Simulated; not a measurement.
A frame of ab initio MD of molten Si24O56 on 4H silicon carbide (0001), 1050 fs into this leg, kinetic temperature 3035 K, at a set volume with crystal atoms held. The leg lasts 1.1 ps and starts with fresh velocities, so the frame isn't in equilibrium. It is a model cell: composition and starting density were chosen by hand.

```xyz
176
Lattice="9.2823 0.0000 0.0000 0.0000 10.7182 0.0000 0.0000 0.0000 23.2690" Properties=species:S:1:pos:R:3 pbc="T T T"
C      0.0000     1.7860     0.3000
C      1.5470     4.4660     0.3000
C      0.0000     7.1450     0.3000
C      1.5470     9.8250     0.3000
C      3.0940     1.7860     0.3000
C      4.6410     4.4660     0.3000
C      3.0940     7.1450     0.3000
C      4.6410     9.8250     0.3000
C      6.1880     1.7860     0.3000
C      7.7350     4.4660     0.3000
C      6.1880     7.1450     0.3000
C      7.7350     9.8250     0.3000
C      0.0000     0.0000     2.8260
C      1.5470     2.6800     2.8260
C      0.0000     5.3590     2.8260
C      1.5470     8.0390     2.8260
C      3.0940     0.0000     2.8260
C      4.6410     2.6800     2.8260
C      3.0940     5.3590     2.8260
C      4.6410     8.0390     2.8260
C      6.1880     0.0000     2.8260
C      7.7350     2.6800     2.8260
C      6.1880     5.3590     2.8260
C      7.7350     8.0390     2.8260
C      1.5470     0.8930     5.3650
C      0.0000     3.5730     5.3650
C      1.5470     6.2520     5.3650
C      0.0000     8.9320     5.3650
C      4.6410     0.8930     5.3650
C      3.0940     3.5730     5.3650
C      4.6410     6.2520     5.3650
C      3.0940     8.9320     5.3650
C      7.7350     0.8930     5.3650
C      6.1880     3.5730     5.3650
C      7.7350     6.2520     5.3650
C      6.1880     8.9320     5.3650
C      0.0000     0.0000     7.8900
C      1.5470     2.6800     7.8900
C      0.0000     5.3590     7.8900
C      1.5470     8.0390     7.8900
C      3.0940     0.0000     7.8900
C      4.6410     2.6800     7.8900
C      3.0940     5.3590     7.8900
C      4.6410     8.0390     7.8900
C      6.1880     0.0000     7.8900
C      7.7350     2.6800     7.8900
C      6.1880     5.3590     7.8900
C      7.7350     8.0390     7.8900
Si     0.0000     0.0000     0.9270
Si     1.5470     2.6800     0.9270
Si     0.0000     5.3590     0.9270
Si     1.5470     8.0390     0.9270
Si     3.0940     0.0000     0.9270
Si     4.6410     2.6800     0.9270
Si     3.0940     5.3590     0.9270
Si     4.6410     8.0390     0.9270
Si     6.1880     0.0000     0.9270
Si     7.7350     2.6800     0.9270
Si     6.1880     5.3590     0.9270
Si     7.7350     8.0390     0.9270
Si     1.5470     0.8930     3.4600
Si     0.0000     3.5730     3.4600
Si     1.5470     6.2520     3.4600
Si     0.0000     8.9320     3.4600
Si     4.6410     0.8930     3.4600
Si     3.0940     3.5730     3.4600
Si     4.6410     6.2520     3.4600
Si     3.0940     8.9320     3.4600
Si     7.7350     0.8930     3.4600
Si     6.1880     3.5730     3.4600
Si     7.7350     6.2520     3.4600
Si     6.1880     8.9320     3.4600
Si     0.0000     0.0000     5.9920
Si     1.5470     2.6800     5.9920
Si     0.0000     5.3590     5.9920
Si     1.5470     8.0390     5.9920
Si     3.0940     0.0000     5.9920
Si     4.6410     2.6800     5.9920
Si     3.0940     5.3590     5.9920
Si     4.6410     8.0390     5.9920
Si     6.1880     0.0000     5.9920
Si     7.7350     2.6800     5.9920
Si     6.1880     5.3590     5.9920
Si     7.7350     8.0390     5.9920
Si     0.0000     1.7860     8.5250
Si     1.5470     4.4660     8.5250
Si     0.0000     7.1450     8.5250
Si     1.5470     9.8250     8.5250
Si     3.0940     1.7860     8.5250
Si     4.6410     4.4660     8.5250
Si     3.0940     7.1450     8.5250
Si     4.6410     9.8250     8.5250
Si     6.1880     1.7860     8.5250
Si     7.7350     4.4660     8.5250
Si     6.1880     7.1450     8.5250
Si     7.7350     9.8250     8.5250
Si     9.9315     8.1801    21.1668
Si     6.8563     4.3757    19.4265
Si    -0.9762     7.0457    15.0769
Si     6.5784     5.5367    13.3261
Si     0.4854    10.3028    16.5026
Si     4.5390     2.1370    11.4224
Si     3.3063     7.7421    21.6889
Si     1.7099     2.5450    11.1155
Si     5.9202     6.4527    21.0562
Si     6.3995     5.5441    16.4355
Si     1.6318     6.3243    13.6491
Si     6.7384     9.3279    13.8472
Si     1.9542     9.4376    14.9316
Si     6.3660     5.3963    10.5075
Si     9.3003    11.5590    18.8641
Si     1.8418     6.2785    19.1149
Si     1.2219     7.8345    10.6102
Si     5.8425    10.2957    10.9514
Si     2.1381     3.0034    18.9966
Si     3.3564     3.5064    14.0574
Si     4.8506     2.3556    20.6577
Si     4.4183     7.4691    14.6668
Si     7.6212    12.3078    21.0818
Si     5.5096     1.5872    15.3681
O      1.2075    10.6463    18.0862
O     -1.3593     6.4837    16.5548
O      5.0867     0.8680    12.1747
O      4.2373     1.9734    22.2243
O      6.3000     2.3278    22.2528
O      4.5749    -1.0249    10.0956
O      4.2370     9.4275    22.1975
O      4.8547     6.6529    13.2607
O      2.0018     2.7024    12.7973
O      2.1206     6.7099    20.7430
O      8.5305    11.0239    17.3995
O      7.9479     3.4018    20.2155
O      1.5878     4.6612    19.4705
O      0.3833     1.7250    10.1506
O      1.3940     4.1415    10.3931
O      9.1020     2.2406    21.9296
O      2.0275     9.0016    21.2197
O      6.1603     6.9301    10.2421
O      8.7426    11.2212    20.3085
O      2.2434     3.7386    17.4133
O      5.8760     2.1673    10.1788
O      2.2797     4.7160    13.8924
O      6.6941     7.2627    22.1804
O      6.5278     4.6116    17.5467
O      0.3434     6.4177    14.5661
O      5.0522     6.5755    15.8496
O      4.2409     3.4939    12.5588
O      6.4877    -1.2614    12.1507
O      0.6638     8.8532    16.0010
O     -1.6761     6.7014    13.7815
O      7.4742    10.5629     9.9628
O      1.1869    11.0441    15.0931
O      5.5010     3.7040    19.7050
O     -0.2986     7.1535    10.0870
O      8.3025    10.0786    22.4083
O      6.8511     6.0438    19.8679
O      5.1728     4.9414    22.3644
O      6.3104     0.0263    14.6851
O      7.8137     4.7902     9.9772
O      2.7818     6.8648    10.0137
O      2.5928     7.5346    14.3585
O      1.8853     9.1270     9.9410
O     10.3990    12.6703    19.4293
O      4.8770     7.5614    20.4602
O      6.2526     4.5967    11.9437
O      1.5371     7.1616    17.9091
O      3.3976     2.3184    19.8502
O      5.3102     8.7387    13.8797
O      6.0573     1.2182    20.5980
O      3.5656     9.5244    15.4666
O      4.0581     2.3567    15.1503
O      3.3223     2.3707    10.4356
O      1.1232     7.4413    12.2508
O      4.6825     4.9105    10.0635
O     -1.4842     8.6185    14.8478
O      6.4684     4.5602    14.4709
```

Computed with PBE, scalar-relativistic without spin-orbit coupling (plane waves to 420 eV, PAW). Sampling: the zone centre alone; Fermi-Dirac width 0.1 eV; no spin polarisation. One k-point is coarse where levels lie close to the Fermi energy, as here: forces can move by some tenths of an eV/Å on a denser mesh.

Give the forces on the atoms.


```
atom      Fx     Fy     Fz
-----  -----  -----  -----
C1     -1.11   1.02  -1.54
C2      0.16  -0.07   2.10
C3      0.43   1.02   0.52
C4     -0.25  -0.02   2.29
C5      1.56   0.08  -0.19
C6      0.22   1.17   1.61
C7      0.77   0.68  -1.15
C8     -1.28  -1.83  -1.07
C9      0.63   1.52   0.78
C10    -0.45  -0.13   2.19
C11     0.87   0.38   0.48
C12    -0.54  -0.50   1.51
C13     0.10   0.42   0.48
C14     0.24  -0.39   0.27
C15    -0.04   0.04   0.69
C16     0.21   0.23   0.51
C17     0.03   0.23   0.34
C18     0.08   0.27   0.39
C19     0.11   0.09   0.28
C20     0.24  -0.15   0.32
C21    -0.15   0.13  -0.18
C22     0.08  -0.10   0.63
C23     0.24   0.35   0.66
C24    -0.10   0.35   0.40
C25     0.03  -0.11   0.32
C26     0.04  -0.21   0.32
C27     0.01  -0.04  -0.20
C28    -0.04   0.04   0.13
C29    -0.06  -0.10   0.12
C30    -0.05  -0.18  -0.12
C31     0.00  -0.01   0.20
C32     0.06   0.09   0.47
C33    -0.04  -0.11   0.38
C34     0.05  -0.15   0.39
C35     0.06  -0.01   0.31
C36    -0.04   0.04   0.16
C37     0.30  -0.14   1.16
C38     0.25  -0.29   0.35
C39     0.41  -0.15  -0.01
C40    -0.42  -0.13  -1.81
C41    -0.13   0.25   2.07
C42    -0.37  -0.34   0.27
C43    -0.11  -0.58  -0.51
C44     0.18   0.13   0.87
C45    -0.92  -0.05  -0.63
C46     0.04  -0.24   1.55
C47     0.20  -0.21  -0.53
C48    -0.19   0.16   0.92
Si49    1.24   0.08  -1.24
Si50   -0.34   1.36  -2.39
Si51    0.12  -0.19  -2.49
Si52   -0.81  -0.10  -1.27
Si53   -0.66  -0.15  -1.42
Si54   -0.38  -0.52  -1.36
Si55   -1.00  -0.23  -1.45
Si56   -0.27   0.13   0.22
Si57   -0.23   0.13  -1.16
Si58    0.59   0.91  -0.41
Si59    0.54  -0.66  -0.60
Si60    1.05  -1.04   0.06
Si61   -0.10  -0.06  -0.14
Si62   -0.21   0.04  -0.41
Si63   -0.04  -0.14  -0.17
Si64   -0.07  -0.14  -0.30
Si65   -0.14   0.18  -0.21
Si66    0.11   0.03  -0.12
Si67    0.12  -0.08  -0.14
Si68   -0.05  -0.14  -0.42
Si69    0.25   0.23  -0.26
Si70    0.05   0.07  -0.34
Si71   -0.11  -0.06  -0.25
Si72    0.06  -0.40  -0.18
Si73    0.11  -0.20  -0.48
Si74    0.38   0.11  -0.36
Si75    0.29   0.24  -0.04
Si76   -0.35  -0.39   0.00
Si77   -0.03   0.34  -0.84
Si78   -0.26   0.17  -0.32
Si79   -0.17  -0.09   0.12
Si80    0.10  -0.17  -0.25
Si81   -0.29   0.06  -0.10
Si82   -0.03   0.04  -0.48
Si83    0.02   0.13  -0.17
Si84   -0.06   0.13  -0.41
Si85    0.82   0.01   0.01
Si86   -0.19  -0.40   2.26
Si87   -0.95  -0.85  -4.68
Si88   -0.14  -0.59  -3.14
Si89    0.63   1.26  -2.11
Si90   -0.69   0.89  -1.91
Si91    0.09  -0.56  -3.39
Si92    0.08  -0.53  -4.64
Si93   -0.68   0.84   0.54
Si94    0.85  -0.87  -7.98
Si95   -0.28   0.04  -0.35
Si96   -0.59   1.11  -1.59
Si97   -1.59  -0.98   0.38
Si98    2.48   0.04  -0.67
Si99    0.75   3.52   3.69
Si100  -4.57   2.66  -2.95
Si101  -0.57   6.07   5.69
Si102   4.56   4.07   2.45
Si103   0.52   2.60  -1.25
Si104  -2.65   4.49   1.23
Si105  -2.92   1.04   1.40
Si106   0.21   5.84  -7.75
Si107   1.16   0.89  -0.40
Si108  -1.71   2.97   0.62
Si109   3.62   0.03   2.81
Si110  -3.15  -3.31   1.69
Si111   3.73  -1.93  -2.76
Si112  -0.29  -3.03   1.71
Si113   2.19  -5.10   2.83
Si114   2.55   1.69   3.11
Si115   2.61   5.07  -3.17
Si116  -0.24  -2.79  -4.72
Si117  -1.40   0.56  -0.30
Si118   0.45   2.83  -3.97
Si119   2.26   2.70   0.05
Si120   2.50  -2.93  -0.09
O121    2.41  -1.50  -0.92
O122   -2.89  -1.08  -1.17
O123    0.22  -2.77  -1.73
O124   -3.29   0.06   1.51
O125    3.97   0.68   2.25
O126    1.26   0.81   3.45
O127    0.98  -0.27   0.83
O128    1.17  -3.48   0.45
O129   -1.64  -2.46  -3.30
O130    0.74   0.32  -0.23
O131   -3.68   1.56  -1.18
O132   -1.03  -0.04  -1.68
O133    0.75   0.22  -0.07
O134    2.22   0.05   2.38
O135    0.84  -1.26  -1.65
O136   -1.04  -1.82   3.70
O137    1.82   0.04   0.97
O138    0.70   2.60  -1.35
O139   -3.61  -0.06  -0.24
O140    0.43  -2.27   2.19
O141   -0.84  -0.78   0.52
O142   -0.33   3.62   0.83
O143    0.36   0.01   1.94
O144    0.45  -4.39   6.68
O145    3.86  -1.55   0.27
O146    1.99  -1.73   2.90
O147    0.79  -2.43   0.23
O148    2.29   0.15  -0.45
O149    1.88  -3.22  -2.04
O150   -4.73  -3.11  -6.96
O151   -2.11  -1.02   3.25
O152    0.22  -2.36   0.48
O153   -3.93  -1.93   1.98
O154    3.12   2.07   2.87
O155    0.06   0.31  -1.82
O156    1.44  -3.25  -1.66
O157    0.75   0.67  -3.52
O158    0.23   2.48   0.01
O159   -1.03   0.84   6.74
O160   -3.37   0.95   4.88
O161    1.18  -0.25   0.10
O162   -1.09   2.98   4.00
O163   -3.71  -0.97  -0.61
O164   -3.42  -1.55   1.87
O165    2.65   3.33   1.44
O166    0.26   0.01   0.27
O167    1.14   0.62  -0.27
O168   -3.89  -2.95   2.97
O169    0.10  -2.13  -4.22
O170   -3.13  -0.89  -1.15
O171   -2.03   2.35  -1.86
O172   -3.75  -2.12  -3.10
O173    0.97  -0.94  -0.13
O174    2.48  -0.68   1.10
O175    0.92   1.41   0.22
O176   -0.36  -2.25   6.67
```
(forces in eV/Å)
